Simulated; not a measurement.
# RuP2: alloy series

The reference is RuP2 (space group Pnnm, No. 58; a = 5.103 Å, b = 5.869 Å, c = 2.862 Å).

The other end (x = 1) is GaP$_{2}$ (space group Pnnm, No. 58; a hypothetical phase, not in the database extracts checked): 17.67 Å³/atom, gap zero; this end may not be an ambient phase.

Ga replaces a fraction x of Ru; each row is one arrangement (x, atoms in the cell, starting space group or random), fully relaxed.

All numbers come from PBEsol (PAW; 420 eV plane waves; without spin-orbit coupling).

Notes on the quantities. mixing energy: to 0.01 eV only: unlike meshes or grids; against an end that may be hypothetical; deviation of the volume from the linear: Vegard-type) interpolation.

```csv
variant,mixing energy,deviation of the volume from the linear,shortest interatomic distance
base,–,–,2.239 Å
"x(Ga) = 0.25, 12 atoms, P2/m",+0.08 eV/atom,-2.5 %,2.190 Å
"x(Ga) = 0.5, 12 atoms, Pmn2_1",+0.09 eV/atom,-3.5 %,2.155 Å
"x(Ga) = 0.5, 12 atoms, P2_1/c",+0.12 eV/atom,-4.6 %,2.178 Å
"x(Ga) = 0.75, 12 atoms, P2/m (arrangement B)",+0.10 eV/atom,-3.0 %,2.132 Å
"x(Ga) = 0.75, 12 atoms, P2/m (arrangement A)",+0.07 eV/atom,+1.8 %,2.104 Å
```

Each cell is one ordered arrangement of few atoms, which overstates ordering effects compared with a random alloy. Whether these cells are dynamically stable was not tested. The final runs are not spin-polarised. An odd electron count without spin: GaRu3P8 and Ga3RuP8. GaP2 kept its space group on relaxing, but its c axis stretched from 2.83 to 3.59 Å, so it is no longer the structure of RuP2. The mixing energies and volume deviations therefore include this change of structure and don't show mixing within one structure type. GaRuP4 and Ga3RuP8 have a high density of states at the Fermi level and may be magnetic at this level. In arrangement A at x(Ga) = 0.75 the cell stretched in the same way and came close to the relaxed GaP2 end, so its mixing energy and volume aren't directly comparable with those of the other alloy rows.
